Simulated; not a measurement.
## PBE against r2SCAN: ZrGe, uniaxial stress, 5 GPa tension along z

Start from ZrGe (space group Pnma, No. 62; a = 7.1087 Å, b = 3.9407 Å, c = 5.4255 Å; a cell from a computed database, its experimental status unchecked). Axes: x, y, z lie along a, b, c of the conventional cell.

(Cell as relaxed with PBE.)

Levels (PAW, earlier PAW set): PBE (420 eV, scalar-relativistic without spin-orbit coupling); r2SCAN (500 eV, no spin-orbit coupling).

Each level relaxes its own structure.

| base | PBE | r2SCAN |
|---|---|---|
| volume per atom | 19.00 Å³ | 18.80 Å³ |
| band gap | zero | zero |

Now apply this change: uniaxial stress, 5 GPa tension along z, with the cell and atoms free to relax against it.

```tsv
quantity	PBE	r2SCAN
shortest interatomic distance	2.684 Å	…
band gap	zero	…
energy relative to the base (free energy F)	+7.4 meV/atom	…
```

**Question.** Predict the r2SCAN column.

**Answer.** 
- shortest interatomic distance, r2SCAN: 2.662 Å
- band gap, r2SCAN: zero
- energy relative to the base (free energy F), r2SCAN: +6.8 meV/atom

PBE's shortest interatomic distance lies 0.0228 Å above r2SCAN's (0.9 %); PBE's energy relative to the base lies 0.6 meV/atom above r2SCAN's; the two agree on the band gap. Neither level is exact; r2SCAN is the comparison here, not a measurement.

Without a gap, meshes like the base's 7×12×9 leave anisotropic stresses uncertain by several tenths of a GPa, and small strain energies with them. Load acts through the strain it causes; cell and atoms are relaxed under it. Stability under load was not tested beyond the relaxation. The final runs are not spin-polarised.
